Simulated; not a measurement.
Start from CdS in the zinc blende structure (space group F-43m, No. 216).

```xyz
2
Lattice="0.0000 2.9633 2.9633 2.9633 0.0000 2.9633 2.9633 2.9633 0.0000" Properties=species:S:1:pos:R:3 pbc="T T T"
Cd     0.0000     0.0000     0.0000
S      1.4817     1.4817     1.4817
```

Cartesian axes are those of the cell as printed.

Calculations: PBE (PAW; 420 eV plane waves; no spin-orbit coupling).

Base values:

| Quantity | Value |
|---|---|
| Band gap | 1.04 eV |
| Valence-band top at Γ | 0.00, 0.00, 0.00 eV |
| Pressure | 0.00 GPa |
| Electron mass | 0.12 mₑ (at Γ) |

Perturbation: the cell is stretched by 2.50 % along z with no lateral relaxation; the atoms relax in the strained cell.

Question: Estimate the effect on the band gap, valence-band top at Γ, pressure, electron mass and energy relative to the base.

Answer: The band gap falls by 0.08 eV to 0.96 eV; the valence-band top at Γ (three highest levels, from the VBM) goes from 0.00, 0.00, 0.00 eV to 0.00, 0.00, -0.07 eV; the pressure (mean of the normal stresses, compression positive) goes from zero to -1.26 GPa; the electron mass goes from 0.12 mₑ (at Γ) to 0.11 mₑ (at Γ); the energy goes up by 3.3 meV/atom.

Effective masses come from finite differences of ±0.01 Å⁻¹. Stability against distortions was not tested.
